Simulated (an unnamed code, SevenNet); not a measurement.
For ZnCl2 (P4₂/nmc, No. 137), the machine-learned potential SevenNet-0 (trained on PBE and PBE+U data) gives:

| Property | Result |
|---|---|
| lattice constant a | 3.736 Å |
| c axis length | 13.978 Å |

Question: What does PBE in the unnamed code (PAW) give for the same quantities?

Answer: 
- lattice constant a: 3.729 Å (shrinks by 0.2 %)
- lattice parameter c: 12.466 Å (decreases by 11 %)

Changes are worked out from the printed values.

Unless a cell is named, each level is at its own relaxed cell (SevenNet-0 32.52, PBE 28.89 Å³/atom).

Caveats: the cell comes from a level without a dispersion term, which matters for the spacing of layers, chains or molecules (PBE); the two cells hold nearly the same layers and differ almost only in the weakly bound gap between them, which SevenNet-0, trained on data of PBE type, makes wider still; the cell moved over 20 % in volume from its start (SevenNet-0). The unnamed code's density-functional and Hartree–Fock values are scalar-relativistic unless marked +SOC, with PAW data made under PBE.

The unnamed code is an electronic-structure program.
